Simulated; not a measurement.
A structure of (Hf,Ta)O(O,N) alloy cell HfTaNO3 (polar orthorhombic (Pca2_1) start) off equilibrium:

```
CELL_PARAMETERS angstrom
      0.01450     4.91670     4.99520
      0.12376    -5.05597     5.13363
      5.29116    -5.04332     0.14083
ATOMIC_POSITIONS crystal
  Hf 0.27010 0.96885 0.02916
  Hf 0.77010 0.46885 0.02916
  Ta 0.21553 0.52585 0.96925
  Ta 0.71553 0.02585 0.96925
  Hf 0.73668 0.00193 0.46897
  Hf 0.23668 0.50193 0.46897
  Ta 0.75017 0.49699 0.53458
  Ta 0.25017 0.99699 0.53458
  O  0.40037 0.96000 0.37719
  O  0.90037 0.46000 0.37719
  O  0.22318 0.66282 0.62841
  O  0.72318 0.16283 0.62841
  O  0.53009 0.34604 0.12926
  O  0.03009 0.84605 0.12926
  O  0.09126 0.30455 0.85477
  O  0.59126 0.80454 0.85477
  O  0.84375 0.64382 0.72826
  O  0.34375 0.14383 0.72826
  O  0.90597 0.08832 0.27389
  O  0.40597 0.58832 0.27389
  N  0.12263 0.86781 0.77470
  N  0.62263 0.36781 0.77470
  N  0.63627 0.85899 0.23156
  N  0.13627 0.35899 0.23156
```

All values below come from r2SCAN (plane waves to 500 eV, PAW). No spin–orbit coupling; the runs are not spin-polarised. Its k-point mesh 4×4×4, Fermi–Dirac width 0.01 eV.

Q: What forces act on the atoms (eV/Å, in the order given), and what is the pressure?

A: 
```tsv
atom	Fx	Fy	Fz
Hf1	-0.099	0.095	0.044
Hf2	-0.099	0.095	0.044
Ta3	-0.021	0.344	-0.071
Ta4	-0.021	0.344	-0.071
Hf5	0.127	0.176	0.088
Hf6	0.127	0.176	0.088
Ta7	-0.266	0.377	-0.244
Ta8	-0.266	0.377	-0.244
O9	0.078	-0.311	-0.271
O10	0.078	-0.311	-0.271
O11	0.157	-0.252	0.245
O12	0.157	-0.252	0.245
O13	-0.145	-0.382	-0.205
O14	-0.145	-0.382	-0.205
O15	-0.077	-0.084	0.271
O16	-0.077	-0.084	0.271
O17	-0.036	-0.077	0.056
O18	-0.036	-0.077	0.056
O19	0.100	-0.042	0.107
O20	0.100	-0.042	0.107
N21	0.134	-0.087	-0.060
N22	0.134	-0.087	-0.060
N23	0.050	0.244	0.040
N24	0.050	0.244	0.040
```

Pressure: -5.67 GPa.
